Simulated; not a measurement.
The parent structure is Li2S in the anti-fluorite structure (space group Fm-3m, No. 225; a = 5.6549 Å). Axes: x, y, z lie along the cube axes.

All numbers come from PBEsol, no SOC.

Modification: uniaxial strain ε_zz = −1.00 %, all other strain components held at zero, atoms relaxed at fixed cell.

Question: Predict the stress tensor and what it implies for the stiffness.

Answer: Stress of the strained cell less that of the base (GPa, compression positive):
```
   0.21    0.00    0.00
   0.00    0.21    0.00
   0.00    0.00    0.87
```

Then −Δσ_ii/ε with ε = -0.0100 gives relaxed-ion elastic constants: C33 ≈ 87 GPa.

Stability against distortions was not tested.
